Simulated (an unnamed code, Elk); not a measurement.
An unnamed-code input for a self-consistent single point of CrPd3 (Pm-3m, 4 atoms in the cell) (DFT, PBEsol, plane waves, PAW files made with PBE):

Unnamed-code input:
```yaml
# CrPd3
crystal:
  lattice:
    - [3.890880, 0.000000, 0.000000]
    - [0.000000, 3.890880, 0.000000]
    - [0.000000, 0.000000, 3.890880]
  atoms:
    - { symbol: Cr, position: [0.000000, 0.000000, 0.000000], spin: 3.0 }
    - { symbol: Pd, position: [0.000000, 0.500000, 0.500000] }
    - { symbol: Pd, position: [0.500000, 0.000000, 0.500000] }
    - { symbol: Pd, position: [0.500000, 0.500000, 0.000000] }
kpoints:
  mp_grid: { grid: [9, 9, 9] }
hamiltonian:
  xc: pbesol
  pseudopotentials: { paw: { folder: ./paw }, kind: paw }
magnetization:
  spin_polarized: true
scf:
  occupations: { method: gaussian, width: 0.272 }
output:
  forces: true
  eigenvalues: true
  stress: true
```

Problem. Write the same calculation as an input for Elk.

Solution. This is the input that was run; spellings and numerical settings could be chosen otherwise.

```
tasks
  0

xctype
  22

spinpol
  .true.

reducebf
  0.5

tforce
  .true.

rgkmax
  7.5

gmaxvr
  18.0

lmaxapw
  10

lmaxo
  8

nxlo
  2

lorbcnd
  .true.

lradstp
  2

nrmtscf
  2.0

rmtscf
  0.94

lmaxi
  4

nempty
  8

stype
  0

swidth
  0.00999582

maxscl
  100

scale
  7.352697584

avec
    1.0000000000    0.0000000000    0.0000000000
    0.0000000000    1.0000000000    0.0000000000
    0.0000000000    0.0000000000    1.0000000000

atoms
  2
  'Cr.in'
  1
  0.0000000000  0.0000000000  0.0000000000    0.0 0.0 -3.0
  'Pd.in'
  3
  0.0000000000  0.5000000000  0.5000000000    0.0 0.0 0.0
  0.5000000000  0.0000000000  0.5000000000    0.0 0.0 0.0
  0.5000000000  0.5000000000  0.0000000000    0.0 0.0 0.0

ngridk
  9 9 9
```

Basis, cutoffs, solver keys and any potentials are the target program's own. This input uses DFT, PBEsol, all-electron FP-LAPW, Elk's shipped species files, APW+lo basis with extra local orbitals. Both were run: size of the net moment 0.69 μB/atom in the unnamed code and 0.69 in Elk.

On the unnamed code: the starting cell comes from a database of computed structures (which also holds hypothetical and non-ambient phases and stackings), without a prior relaxation at this level. With one magnetic atom in the cell only a parallel order is possible. With a pressure of about -7 GPa the cell is away from its equilibrium volume at this level.

On Elk: the starting cell comes from a database of computed structures (which also holds hypothetical and non-ambient phases and stackings), without a prior relaxation at this level. With one magnetic atom in the cell only a parallel order is possible. Values depend on the basis (sphere radii, cutoffs, local orbitals), which need not be converged.
